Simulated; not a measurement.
Troubleshooting the program: a failed run on a (100) slab of PdIn (cut from a parent of space group no. 221; 4 atoms in the cell). The aim is a self-consistent single point with DFT, PBE, plane waves, default PAW files.

Cell that was meant: a = 3.2500 Å, b = 3.2500 Å, c = 14.8750 Å, α = 90.00°, β = 90.00°, γ = 90.00°.

Part of the input:

Input:
```yaml
  pseudopotentials: { kind: paw }
scf:
  occupations: { method: fermi_dirac, width: 0.1 eV }
  max_iter: 3
output:
  forces: true
  eigenvalues: true
```

Log, with long lists cut:

```
SCF iter   1: F=—  HF=-25141.700380 eV  |F-HF|=—  |Δ(HF+E_count)|=         —  Δρ=1.84e-3  dr2=2.16e-2  ethr=1.77e-3  ⟨swp⟩=6.8  Hψ=36224  notcnv=0
all-band conjugate gradients solve this SCF's bands
preconditioner: auto → LDOS
SCF iter   2: F=—  HF=-25141.700419 eV  |F-HF|=—  |Δ(HF+E_count)|=   3.93e-5  Δρ=1.02e-3  dr2=4.83e-3  ethr=3.48e-5  ⟨swp⟩=6.2  Hψ=19853  notcnv=0
SCF iter   3: F=—  HF=-25141.699784 eV  |F-HF|=—  |Δ(HF+E_count)|=   6.36e-4  Δρ=4.50e-4  dr2=7.04e-4  ethr=7.78e-6  ⟨swp⟩=5.4  Hψ=18674  notcnv=0
Error: did not converge after 3 iterations: dr2 = 7.04e-4 (threshold 1.00e-7), under the density mixer `msr1`, which `scf.mixing.algorithm: auto` chose by the deck's other keys (type `scf.mixing.algorithm: msr1` to keep it); raise `scf.max_iter`, which need not help a stalled SCF, or adjust the mixing (`scf.mixing`) or, under a smearing, its width (`scf.occupations.width`, in either direction: another width is another result); this run sums exchange and correlation on more points than the dense box has (`basis.xc_grid`), where a deck that converges on the dense box may not converge: try another level (where the key is left out runs that use forces, runs that use the stress, [...]
```

Task: What is wrong, and how is it fixed?

Result: The fault is an iteration limit that is too low. The loop is cut before its threshold is met, so whatever is printed at the end is not self-consistent. To fix it, raise the limit, or leave it to the default. The run ended unconverged after 3 iterations.

The sound input it was made from differs as follows (other fixes are possible):
```diff
-  max_iter: 3
```

With that input, the run converged in 7 iterations: free energy E − TS (on the zero of these files) -25141.6996 eV; Fermi level (on the code's own zero) 5.03 eV; pressure averaged over the cell with its vacuum 0.76 GPa; largest force (vector length) 1.062 eV/Å (DFT, PBE, plane waves, default PAW files).

On the sound input: the starting cell has typed, rounded lattice constants, without a prior relaxation at this level. The slab is cut from that crystal, and its faces are unrelaxed. Its atoms were displaced at random. Spin polarisation is off. The two faces of this cut differ, and no dipole correction was used. Forces in this geometry exceed 1 eV/Å.
